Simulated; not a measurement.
# tetragonal BaTiO3 (1 0 0) on diamond (1 1 1) (film strained to the substrate, faces as cut)

A periodic stack without vacuum, tetragonal BaTiO3 (1 0 0) on diamond (1 1 1) (film strained to the substrate, faces as cut): substrate slab C84, film Ba4Ti6O16, surface cells [[-3, 3], [-1, -1]] and [[2, 0], [0, 1]], film strained by -5.0 and +4.1 %, faces C/C and OTi/OTi as cut (like faces can put a slab off its formula).

The start was prepared with a machine-learned potential, and the result is one local minimum, with the in-plane cell held and forces under 0.04 eV/Å; the film can end far from its bulk form.

All values below come from PBE (plane waves to 420 eV, PAW), without spin polarisation except in the spin check. The geometry was relaxed without spin, so it isn't relaxed for the lower, spin-polarised state. Spin–orbit coupling is left out; PBE gaps are too small against experiment. Its k-point mesh 3×5×1, Fermi–Dirac width 0.05 eV.

* **interface area**: 33.1 Å²
* **period**: 28.04 Å
* **gaps between the outermost planes at the two interfaces**: 1.34 and 1.30 Å
* **C–Ti contacts across the interfaces within 1.22 times the sum of covalent radii**: 5, mean 2.47 Å
* **C–O contacts across the interfaces within 1.22 times the sum of covalent radii**: 2, mean 1.35 Å
* **spin-polarised check at this geometry**: local moments that nearly cancel (absolute 3.4 μB/cell, net about zero), energy -0.35 eV against the run without spin
* **slope of the mean potential energy in the substrate**: -7.2 MV/cm × e

```yaml
crystal:
  lattice:
    - [7.57518, -0.00134, 0.16089]
    - [-0.00240, 4.37126, 0.16345]
    - [0.32403, 1.70369, 28.13762]
  atoms:
    - { symbol: C, position: [0.98075, 0.56778, 0.06891] }
    - { symbol: C, position: [0.47045, 0.71888, 0.06099] }
    - { symbol: C, position: [0.67074, 0.76482, 0.05988] }
    - { symbol: C, position: [0.18049, 0.47353, 0.06212] }
    - { symbol: C, position: [0.31333, 0.63523, 0.03715] }
    - { symbol: C, position: [0.83262, 0.68479, 0.03605] }
    - { symbol: C, position: [0.89380, 0.31860, 0.11412] }
    - { symbol: C, position: [0.55212, 0.29243, 0.11799] }
    - { symbol: C, position: [0.71060, 0.79609, 0.11284] }
    - { symbol: C, position: [0.21510, 0.30850, 0.11313] }
    - { symbol: C, position: [0.39670, 0.78964, 0.11203] }
    - { symbol: C, position: [0.03992, 0.77233, 0.11342] }
    - { symbol: C, position: [0.88032, 0.95608, 0.12807] }
    - { symbol: C, position: [0.54943, 0.95364, 0.13246] }
    - { symbol: C, position: [0.71683, 0.45217, 0.13233] }
    - { symbol: C, position: [0.21600, 0.94995, 0.12519] }
    - { symbol: C, position: [0.38412, 0.44792, 0.13281] }
    - { symbol: C, position: [0.05025, 0.44505, 0.13802] }
    - { symbol: C, position: [0.87477, 0.91803, 0.18631] }
    - { symbol: C, position: [0.54223, 0.91391, 0.18793] }
    - { symbol: C, position: [0.70998, 0.41557, 0.18799] }
    - { symbol: C, position: [0.20888, 0.91343, 0.18552] }
    - { symbol: C, position: [0.37459, 0.41469, 0.18810] }
    - { symbol: C, position: [0.04360, 0.41215, 0.19017] }
    - { symbol: C, position: [0.87329, 0.57176, 0.20629] }
    - { symbol: C, position: [0.54014, 0.56968, 0.20615] }
    - { symbol: C, position: [0.70696, 0.07022, 0.20572] }
    - { symbol: C, position: [0.20757, 0.57084, 0.20643] }
    - { symbol: C, position: [0.37254, 0.06891, 0.20527] }
    - { symbol: C, position: [0.04034, 0.06702, 0.20553] }
    - { symbol: C, position: [0.86637, 0.53660, 0.26138] }
    - { symbol: C, position: [0.53345, 0.53471, 0.26133] }
    - { symbol: C, position: [0.70037, 0.03463, 0.26106] }
    - { symbol: C, position: [0.20075, 0.53660, 0.26147] }
    - { symbol: C, position: [0.36596, 0.03394, 0.26091] }
    - { symbol: C, position: [0.03367, 0.03220, 0.26102] }
    - { symbol: C, position: [0.86464, 0.18988, 0.27930] }
    - { symbol: C, position: [0.53102, 0.18960, 0.27928] }
    - { symbol: C, position: [0.69771, 0.69022, 0.27970] }
    - { symbol: C, position: [0.19786, 0.18972, 0.27932] }
    - { symbol: C, position: [0.36468, 0.69014, 0.27972] }
    - { symbol: C, position: [0.03129, 0.68990, 0.27979] }
    - { symbol: C, position: [0.85790, 0.15510, 0.33465] }
    - { symbol: C, position: [0.52436, 0.15477, 0.33467] }
    - { symbol: C, position: [0.69100, 0.65537, 0.33486] }
    - { symbol: C, position: [0.19115, 0.15504, 0.33467] }
    - { symbol: C, position: [0.35800, 0.65539, 0.33489] }
    - { symbol: C, position: [0.02448, 0.65516, 0.33490] }
    - { symbol: C, position: [0.85547, 0.81031, 0.35315] }
    - { symbol: C, position: [0.52223, 0.81022, 0.35322] }
    - { symbol: C, position: [0.68885, 0.31040, 0.35288] }
    - { symbol: C, position: [0.18905, 0.81030, 0.35317] }
    - { symbol: C, position: [0.35566, 0.31041, 0.35291] }
    - { symbol: C, position: [0.02229, 0.31049, 0.35291] }
    - { symbol: C, position: [0.84869, 0.77578, 0.40858] }
    - { symbol: C, position: [0.51550, 0.77570, 0.40871] }
    - { symbol: C, position: [0.68209, 0.27508, 0.40852] }
    - { symbol: C, position: [0.18232, 0.77578, 0.40859] }
    - { symbol: C, position: [0.34891, 0.27509, 0.40854] }
    - { symbol: C, position: [0.01552, 0.27520, 0.40844] }
    - { symbol: C, position: [0.84669, 0.43067, 0.42593] }
    - { symbol: C, position: [0.51338, 0.43054, 0.42602] }
    - { symbol: C, position: [0.67975, 0.93160, 0.42681] }
    - { symbol: C, position: [0.18010, 0.43066, 0.42594] }
    - { symbol: C, position: [0.34684, 0.93160, 0.42682] }
    - { symbol: C, position: [0.01331, 0.93156, 0.42657] }
    - { symbol: C, position: [0.83954, 0.38852, 0.48499] }
    - { symbol: C, position: [0.50617, 0.38777, 0.48545] }
    - { symbol: C, position: [0.67293, 0.88682, 0.48294] }
    - { symbol: C, position: [0.17287, 0.38852, 0.48499] }
    - { symbol: C, position: [0.34001, 0.88680, 0.48296] }
    - { symbol: C, position: [0.00651, 0.88697, 0.48237] }
    - { symbol: C, position: [0.83816, 0.03806, 0.50177] }
    - { symbol: C, position: [0.50412, 0.03826, 0.50269] }
    - { symbol: C, position: [0.67173, 0.54577, 0.49457] }
    - { symbol: C, position: [0.17012, 0.03808, 0.50175] }
    - { symbol: C, position: [0.33836, 0.54573, 0.49458] }
    - { symbol: C, position: [0.00503, 0.54637, 0.49463] }
    - { symbol: C, position: [0.82995, 0.99596, 0.55586] }
    - { symbol: C, position: [0.49742, 0.00311, 0.55795] }
    - { symbol: C, position: [0.66396, 0.99234, 0.58078] }
    - { symbol: C, position: [0.16519, 0.99609, 0.55585] }
    - { symbol: C, position: [0.32534, 0.99283, 0.58067] }
    - { symbol: C, position: [0.99466, 0.97610, 0.57944] }
    - { symbol: Ba, position: [0.97076, 0.41055, 0.72932] }
    - { symbol: Ba, position: [0.47906, 0.42143, 0.72809] }
    - { symbol: Ti, position: [0.25032, 0.00980, 0.65343] }
    - { symbol: Ti, position: [0.71942, 0.00417, 0.65387] }
    - { symbol: O, position: [0.22947, 0.39715, 0.66196] }
    - { symbol: O, position: [0.73886, 0.39361, 0.66178] }
    - { symbol: O, position: [0.20176, 0.87891, 0.73038] }
    - { symbol: O, position: [0.74497, 0.87350, 0.73438] }
    - { symbol: O, position: [0.98852, 0.94256, 0.62852] }
    - { symbol: O, position: [0.48350, 0.93618, 0.66943] }
    - { symbol: Ba, position: [0.96812, 0.28855, 0.87681] }
    - { symbol: Ba, position: [0.44245, 0.32585, 0.87943] }
    - { symbol: Ti, position: [0.21297, 0.87987, 0.79511] }
    - { symbol: Ti, position: [0.71807, 0.87558, 0.80178] }
    - { symbol: O, position: [0.21625, 0.28515, 0.80213] }
    - { symbol: O, position: [0.71502, 0.28070, 0.80495] }
    - { symbol: O, position: [0.16857, 0.74867, 0.89533] }
    - { symbol: O, position: [0.72281, 0.76302, 0.87724] }
    - { symbol: O, position: [0.97197, 0.79301, 0.80792] }
    - { symbol: O, position: [0.46013, 0.79574, 0.80629] }
    - { symbol: Ti, position: [0.21047, 0.78498, 0.95929] }
    - { symbol: Ti, position: [0.68800, 0.80172, 0.94158] }
    - { symbol: O, position: [0.17857, 0.17588, 0.95811] }
    - { symbol: O, position: [0.70423, 0.20110, 0.94062] }
    - { symbol: O, position: [0.86834, 0.67765, 0.98981] }
    - { symbol: O, position: [0.45385, 0.73603, 0.94721] }
```
